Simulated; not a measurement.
Adsorption energy and surface dipole of N on the 1x1 (0001) surface of W2C (cut with top plane 3 W), one in a 1x1 cell, started at the site 'hollow W-W-W over C at depth 3.5 Å', worked from the runs' numbers; total energies count from the potentials' own zero.

Host crystal: W2C, a metal or without a clear band gap (PBE).

Method: PBE (plane waves to 420 eV, PAW).

Set-up: 18 atoms, 7.0 Å thick at the start under the adsorbate (thin: gaps and levels are the slab's own); mesh 6x6x1; 0.1 eV smearing; dipole correction on; 8 atoms held, the rest relaxed; start symmetry kept, larger cells not searched; no spin, no spin-orbit, no U, no dispersion correction. At the end it is bonded to 3 W. In PBE it is, or lies within 0.03 eV of, the lowest of the starts that converged.

```csv
quantity,value
slab with the adsorbate,-126250.208 eV
"clean slab, same cell and mesh",-125863.580 eV
"reference, ½ N2(g)",-384.013 eV
area of the cell,23.80 Å²
change of the step from the bottom to the top vacuum level,0.340 eV
```

Q: What is the adsorption energy against this reference?

A: E(slab + adsorbate) − E(slab) − E(reference) = -2.61 eV, so in this state the adsorbate is more stable than in the reference, at a coverage of 4.20 a nm².

Q: What dipole does adsorption add to the slab along the outward normal (Helmholtz relation, ε₀ = 0.005526 e/(V·Å))?

A: p = −ε₀·A·ΔV = -0.045 e·Å = -0.21 D; its negative end points to the vacuum, which raises the vacuum level.
